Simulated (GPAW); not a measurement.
**GPAW run on the (001) slab of Au (cut from a parent of space group no. 225; 4 atoms in the cell): self-consistent single point**

Method: PBEsol, GPAW PAW datasets PBEsol (made by gpaw-setup) (plane waves; GPAW 25.7.0).

Input as run:

```python
from ase import Atoms
from ase.units import GPa
from gpaw import GPAW, PW, FermiDirac

atoms = Atoms(['Au', 'Au', 'Au', 'Au'],
              cell=[[2.876341, 0.000000, 0.000000],
                    [-2.876341, 2.876341, 0.000000],
                    [0.000000, 0.000000, 20.101599]],
              scaled_positions=[[0.000000, 0.000000, 0.449407],
                                [0.000000, 0.500000, 0.348231],
                                [0.000000, 0.000000, 0.651769],
                                [0.000000, 0.500000, 0.550588]],
              pbc=True)

calc = GPAW(mode=PW(600),
            xc='PBEsol',
            kpts=(7, 7, 1),
            occupations=FermiDirac(0.1),
            nbands=-10,
            convergence={'forces': 0.001},
            symmetry={'symmorphic': False, 'tolerance': 0.0005},
            maxiter=150)

atoms.calc = calc

energy = atoms.get_potential_energy()
print('Energy (eV):', round(energy, 6))
forces = atoms.get_forces()
print('Forces (eV/Ang):')
print(forces.round(5))
stress = atoms.get_stress()
print('Stress (GPa, Voigt):', (stress / GPa).round(4))
```

The program printed (abridged):

```
Input parameters:
  convergence: {forces: 0.001}
  kpts: [7 7 1]
  maxiter: 150
  mode: {ecut: 600.0,
         name: pw}
  nbands: -10
  occupations: {fixmagmom: False,
                name: fermi-dirac,
                width: 0.1}
  symmetry: {symmorphic: False,
             tolerance: 0.0005}
  xc: PBEsol

species:
  Au:
    name: Gold
    Z: 79.0
    valence: 11
    core: 68
    charge: 0.0
    file: Au.PBEsol.gz

    # Using partial waves for Au as LCAO basis

Reference energy: -2065822.622890  # eV

Spin-paired calculation

site-packages/gpaw/utilities/gpts.py:44: UserWarning: Initial realspace grid (18,24,120) inconsistent with symmetries.
site-packages/gpaw/utilities/gpts.py:71: UserWarning: Using symmetrized grid: (24,24,120).

  warnings.warn('Using symmetrized grid: ({},{},{}).\n'.format(*N_c))
Convergence criteria:
 Maximum [total energy] change in last 3 cyles: 0.0005 eV / valence electron
 Maximum integral of absolute [dens]ity change: 0.0001 electrons / valence electron
 Maximum integral of absolute [eigenst]ate change: 4e-08 eV^2 / valence electron
 Maximum change in the atomic [forces] across last 2 cycles: 0.001 eV/Ang OR
Maximum error relative to the maximum force is below inf
 Maximum number of scf [iter]ations: 150

Symmetries present (total): 8
Symmetries with fractional translations: 4
49 k-points: 7 x 7 x 1 Monkhorst-Pack grid
16 k-points in the irreducible part of the Brillouin zone
       k-points in crystal coordinates                weights
   0:     0.00000000    0.00000000    0.00000000          1/49
   1:     0.14285714   -0.28571429    0.00000000          2/49
   2:     0.14285714   -0.14285714    0.00000000          4/49
   [... 7 lines left out ...]
          ...
  15:     0.42857143    0.42857143    0.00000000          4/49

Wave functions: Plane wave expansion
  Cutoff energy: 600.000 eV
  Number of coefficients (min, max): 5509, 5592
  Pulay-stress correction: 0.000000 eV/Ang^3 (de/decut=0.000000)

Occupation numbers: Fermi-Dirac:
  width: 0.1000  # eV

Eigensolver

Densities:
  Coarse grid: 24*24*120 grid
  Fine grid: 48*48*240 grid
  Total Charge: 0.000000

Density mixing:
  Method: separate
  Backend: pulay
  Linear mixing parameter: 0.05
  old densities: 5
  Damping of long wavelength oscillations: 50

Hamiltonian:
  XC and Coulomb potentials evaluated on a 48*48*240 grid
  External potential:
    NoExternalPotential

XC parameters: PBEsol with 2 nearest neighbor stencil

Number of atoms: 4
Number of atomic orbitals: 36
Number of bands in calculation: 32
Number of valence electrons: 44
Bands to converge: occupied

Density initialized from atomic densities
  32 bands from LCAO basis set

Atomic positions and initial magnetic moments

Positions:
   0 Au     0.000000    0.000000    9.033799    ( 0.0000,  0.0000,  0.0000)
   1 Au    -1.438171    1.438171    7.000000    ( 0.0000,  0.0000,  0.0000)
   2 Au     0.000000    0.000000   13.101599    ( 0.0000,  0.0000,  0.0000)
   3 Au    -1.438171    1.438171   11.067699    ( 0.0000,  0.0000,  0.0000)

Unit cell:
           periodic     x           y           z      points  spacing
  1. axis:    yes    2.876341    0.000000    0.000000    24     0.0847
  2. axis:    yes   -2.876341    2.876341    0.000000    24     0.1198
  3. axis:    yes    0.000000    0.000000   20.101599   120     0.1675

  Lengths:   2.876341   4.067760  20.101599
  Angles:   90.000000  90.000000 135.000000

Effective grid spacing dv^(1/3) = 0.1340

     iter     time        total  log10-change:
                         energy   eigst   dens  force
iter:   1 --:--:--   -15.322896
iter:   2 --:--:--   -15.074166   -1.82  -1.33
iter:   3 --:--:--   -14.298044   -1.64  -1.36
iter:   4 --:--:--   -14.168098   -2.25  -1.65
iter:   5 --:--:--   -14.160397   -2.38  -1.87
iter:   6 --:--:--   -14.150963c  -3.06  -2.12
iter:   7 --:--:--   -14.140117c  -2.94  -2.37
iter:   8 --:--:--   -14.138117c  -4.11  -2.62
iter:   9 --:--:--   -14.134677c  -3.41  -2.67
iter:  10 --:--:--   -14.134608c  -4.96  -3.21
iter:  11 --:--:--   -14.134594c  -5.78  -3.29
iter:  12 --:--:--   -14.134566c  -5.27  -3.33
iter:  13 --:--:--   -14.134546c  -5.66  -3.50
iter:  14 --:--:--   -14.134546c  -5.92  -3.79
iter:  15 --:--:--   -14.134539c  -6.95  -3.81
iter:  16 --:--:--   -14.134523c  -6.54  -3.85
iter:  17 --:--:--   -14.134523c  -7.27  -4.22c
iter:  18 --:--:--   -14.134522c  -7.36  -4.36c
iter:  19 --:--:--   -14.134519c  -7.75c -4.49c
iter:  20 --:--:--   -14.134519c  -8.23c -4.55c -2.88
iter:  21 --:--:--   -14.134519c  -8.90c -4.54c -3.48c

Converged after 21 iterations.

Dipole moment: (-0.000000, 0.000000, -0.000597) |e|*Ang

Energy contributions relative to reference atoms: (reference = -2065822.622890)

Kinetic:        -40.461561
Potential:      +33.416037
External:        +0.000000
XC:              -7.612521
Entropy (-ST):   -0.052134
Local:           +0.549594
SIC:             +0.000000
--------------------------
Free energy:    -14.160586
Extrapolated:   -14.134519

Showing only first 2 kpts
 Kpt  Band  Eigenvalues  Occupancy
  0    20     -0.84628    2.00000
  0    21     -0.74428    2.00000
  0    22     -0.74428    2.00000
  0    23      0.48419    1.75953

  1    20     -1.18466    2.00000
  1    21     -0.78352    2.00000
  1    22     -0.30977    1.99990
  1    23      1.88255    0.00001

Fermi level: 0.68321

No gap
No difference between direct/indirect transitions
Energy (eV): -14.134519

Forces in eV/Ang:
  0 Au    0.00000    0.00000   -0.14885
  1 Au    0.00000    0.00000   -0.01937
  2 Au    0.00000    0.00000    0.01937
  3 Au    0.00000    0.00000    0.14885

Stress tensor:
     0.005743    -0.000000     0.000000
    -0.000000     0.005743     0.000000
     0.000000     0.000000    -0.002453
Stress (GPa, Voigt): [ 0.9201  0.9201 -0.3931  0.      0.     -0.    ]
```

The run converged in 21 iterations. GPAW prints stress with tension positive.

The starting cell has typed, rounded lattice constants, without a prior relaxation at this level. The slab is cut from that crystal, and its faces are unrelaxed. Its lattice was rescaled by up to half a per cent. Spin-orbit coupling is off.

Cost on one core of a shared machine: roughly 90 s.
